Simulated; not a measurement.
Start of a relaxation of (MgTe)4/(CdTe)4 wurtzite (10-10) superlattice on MgTe (MgTe and CdTe held in this type, which need not be the stable form):

```xyz
32
Lattice="4.6087 0.0000 0.0000 0.0000 7.4996 0.0000 0.0000 0.0000 32.3328" Properties=species:S:1:pos:R:3 pbc="T T T"
Mg     0.0000     0.0000     0.0000
Te     0.0000     2.8199     0.0000
Mg     2.3043     3.7498     1.3303
Te     2.3043     6.5697     1.3303
Mg     2.3043     0.0000     3.9908
Te     2.3043     2.8199     3.9908
Mg     0.0000     3.7498     5.3211
Te     0.0000     6.5697     5.3211
Mg     0.0000     0.0000     7.9817
Te     0.0000     2.8199     7.9817
Mg     2.3043     3.7498     9.3120
Te     2.3043     6.5697     9.3120
Mg     2.3043     0.0000    11.9725
Te     2.3043     2.8199    11.9725
Mg     0.0000     3.7498    13.3028
Te     0.0000     6.5697    13.3028
Cd     0.0000     0.0000    15.9972
Te     0.0000     2.8199    15.9972
Cd     2.3043     3.7498    17.3613
Te     2.3043     6.5697    17.3613
Cd     2.3043     0.0000    20.0896
Te     2.3043     2.8199    20.0896
Cd     0.0000     3.7498    21.4537
Te     0.0000     6.5697    21.4537
Cd     0.0000     0.0000    24.1820
Te     0.0000     2.8199    24.1820
Cd     2.3043     3.7498    25.5461
Te     2.3043     6.5697    25.5461
Cd     2.3043     0.0000    28.2743
Te     2.3043     2.8199    28.2743
Cd     0.0000     3.7498    29.6384
Te     0.0000     6.5697    29.6384
```

Calculation: PBE (plane waves to 420 eV, PAW). No spin–orbit coupling. Its k-point mesh 5×3×1, Fermi–Dirac width 0.01 eV.

Held fixed: cell quantities a, b, angles; free forces relaxed under 0.02 eV/Å.

### Question
What does it relax into, and how much energy is released?

### Answer
The energy falls by 0.033 eV, and the end has space group Pmc2_1, which the start had and the run cannot lower.

```xyz
32
Lattice="4.6087 0.0000 0.0000 0.0000 7.4996 0.0000 0.0000 0.0000 32.4166" Properties=species:S:1:pos:R:3 pbc="T T T"
Mg     0.0000    -0.0093     0.0293
Te     0.0000     2.8040     0.0293
Mg     2.3043     3.7391     1.3465
Te     2.3043     6.5581     1.3503
Mg     2.3043    -0.0160     4.0104
Te     2.3043     2.8065     4.0070
Mg     0.0000     3.7335     5.3376
Te     0.0000     6.5562     5.3395
Mg     0.0000    -0.0163     7.9997
Te     0.0000     2.8064     7.9978
Mg     2.3043     3.7338     9.3269
Te     2.3043     6.5563     9.3303
Mg     2.3043    -0.0107    11.9907
Te     2.3043     2.8083    11.9870
Mg     0.0000     3.7405    13.3080
Te     0.0000     6.5538    13.3080
Cd     0.0000    -0.0031    16.0145
Te     0.0000     2.8452    15.9745
Cd     2.3043     3.7508    17.3839
Te     2.3043     6.5950    17.4277
Cd     2.3043     0.0028    20.1398
Te     2.3043     2.8450    20.0931
Cd     0.0000     3.7537    21.4966
Te     0.0000     6.5959    21.5458
Cd     0.0000     0.0039    24.2572
Te     0.0000     2.8461    24.2081
Cd     2.3043     3.7526    25.6140
Te     2.3043     6.5948    25.6607
Cd     2.3043     0.0010    28.3700
Te     2.3043     2.8452    28.3261
Cd     0.0000     3.7467    29.7393
Te     0.0000     6.5950    29.7794
```
